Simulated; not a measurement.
## (GaN)6/(VN)6 rock salt (001) superlattice on MgO (GaN held in this type, which need not be the stable form)

A (001) superlattice of 6 layers of GaN and 6 of VN (both in the rock salt type), in-plane lattice that of MgO; the cell holds Ga6N12V6 (GaN held in this type, which need not be the stable form). VN is a metal, and barriers are from its Fermi level to the edges of the other layer.

Computed with PBE (plane waves to 420 eV, PAW). Spin–orbit coupling is left out; the runs are not spin-polarised. Its k-point mesh 12×12×2, Fermi–Dirac width 0.05 eV.

* **period**: 25.25 Å
* **in-plane lattice vector**: 3.008 Å
* **strain of bulk GaN held on this lattice, in plane and along the normal**: -0.34 %, then +0.34 %
* **strain of bulk VN held on this lattice, in plane and along the normal**: +3.33 %, then -1.78 %
* **hole barrier (PBE)**: 1.07 eV
* **electron barrier (PBE)**: -0.68 eV

The negative sign means that the Fermi level of VN lies above the conduction band edge of GaN, so there is no barrier for electrons at this level. PBE gives the strained GaN a gap of only 0.40 eV, and PBE tends to make gaps too small. Electrons can then spill from VN into GaN and shift the line-up, so neither barrier should be taken as that of a real contact.

```xyz
24
Lattice="3.0078 0.0000 0.0000 0.0000 3.0078 0.0000 0.0000 0.0000 25.2487" Properties=species:S:1:pos:R:3 pbc="T T T"
Ga     0.0000     0.0000     0.0657
N      1.5039     1.5039     0.0264
Ga     1.5039     1.5039     2.1919
N      0.0000     0.0000     2.1902
Ga     0.0000     0.0000     4.3397
N      1.5039     1.5039     4.3336
Ga     1.5039     1.5039     6.4811
N      0.0000     0.0000     6.4873
Ga     0.0000     0.0000     8.6289
N      1.5039     1.5039     8.6307
Ga     1.5039     1.5039    10.7552
N      0.0000     0.0000    10.7945
V      0.0000     0.0000    13.0404
N      1.5039     1.5039    12.8717
V      1.5039     1.5039    14.9157
N      0.0000     0.0000    15.0138
V      0.0000     0.0000    17.0590
N      1.5039     1.5039    16.9965
V      1.5039     1.5039    19.0106
N      0.0000     0.0000    19.0731
V      0.0000     0.0000    21.1539
N      1.5039     1.5039    21.0558
V      1.5039     1.5039    23.0292
N      0.0000     0.0000    23.1980
```
